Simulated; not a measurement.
**Response to strain in KTaO3**

Take KTaO3 in the cubic perovskite structure (space group Pm-3m, No. 221) as the base.

```
KTaO3
1.0
    3.95200     0.00000     0.00000
    0.00000     3.95200     0.00000
    0.00000     0.00000     3.95200
K Ta O
1 1 3
Direct
  0.00000   0.00000   0.00000
  0.50000   0.50000   0.50000
  0.50000   0.00000   0.50000
  0.00000   0.50000   0.50000
  0.50000   0.50000   0.00000
```

Cartesian axes are those of the cell as printed.

Strains are applied to the cell, and under biaxial strain the out-of-plane vector relaxes. The strained cells keep the centrosymmetric space group R-3m, which fixes the atoms on their sites, so polar (ferroelectric) displacements, which tension can favour in KTaO3, are excluded.

Level of theory: LDA (PAW, no spin-orbit coupling).

Notes on the quantities. energy relative to the base: free energy F.

```json
[
 {"biaxial strain, plane normal [111], relaxed out of plane (%)": "0", "energy relative to the base (meV/atom)": "0.0"},
 {"biaxial strain, plane normal [111], relaxed out of plane (%)": "0.5", "energy relative to the base (meV/atom)": "?"},
 {"biaxial strain, plane normal [111], relaxed out of plane (%)": "1", "energy relative to the base (meV/atom)": "2.9"},
 {"biaxial strain, plane normal [111], relaxed out of plane (%)": "1.5", "energy relative to the base (meV/atom)": "6.4"},
 {"biaxial strain, plane normal [111], relaxed out of plane (%)": "2", "energy relative to the base (meV/atom)": "11.4"},
 {"biaxial strain, plane normal [111], relaxed out of plane (%)": "2.5", "energy relative to the base (meV/atom)": "17.6"}
]
```

Problem. Fit ΔE = Aε² + Bε³ (ε in %) to the rows shown and predict the withheld row.

Solution. Least squares on the printed values gives A = 2.93 and B = -0.046 meV/atom (largest residual 0.0 meV/atom); this predicts 0.7 meV/atom, and the run gives 0.8 meV/atom, in agreement.

Whether these cells are dynamically stable was not tested.
